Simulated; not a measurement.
Base system: ZnSe in the zinc blende structure (space group F-43m, No. 216; a = 5.733 Å). Axes: x, y, z lie along the cube axes.

Perturbation: uniaxial stress, 1 GPa compression along z, with the cell and atoms free to relax against it.

Levels (PAW): PBE (420 eV, without spin-orbit coupling); r2SCAN (500 eV, no spin-orbit coupling); HSE06 (420 eV, scalar-relativistic without spin-orbit coupling); PBE+SOC (420 eV, noncollinear with spin-orbit coupling).

One geometry, relaxed with PBE, under each level:

The valence-band top lists the three highest levels at Γ (Kramers pairs under SOC), from the VBM.

```tsv
level	band gap	lowest conduction level above the VBM at special points	valence-band top at Γ	electron mass	hole mass	pressure
PBE	1.10 eV	Γ 1.10 eV; N 2.42 eV; M 2.90 eV; X 3.03 eV	0.00, -0.10, -0.10 eV	0.090 mₑ (at Γ)	0.093 mₑ along z, 0.61 mₑ across (at Γ)	0.34 GPa
r2SCAN	1.67 eV	Γ 1.67 eV; N 2.92 eV; M 3.24 eV; X 3.38 eV	–	0.12 mₑ (at Γ)	0.13 mₑ along z, 0.61 mₑ across (at Γ)	-1.81 GPa
HSE06	2.21 eV	Γ 2.21 eV; N 3.51 eV; M 3.75 eV	–	–	–	–
PBE+SOC	1.01 eV	Γ 1.01 eV; N 2.32 eV; M 2.81 eV; X 2.93 eV	0.00, -0.07, -0.43 eV	0.089 mₑ (at Γ)	0.10 mₑ along z, 0.34 mₑ across (at Γ)	0.34 GPa
```

Single points use the geometry relaxed with PBE. Their cutoffs differ, which shifts pressures a little. Differences between runs with and without spin-orbit coupling are approximate. Load acts through the strain it causes; cell and atoms are relaxed under it. Effective masses come from finite differences of ±0.01 Å⁻¹. Stability under load was not tested beyond the relaxation. Labels are those of the standard path for the cell's own space group.
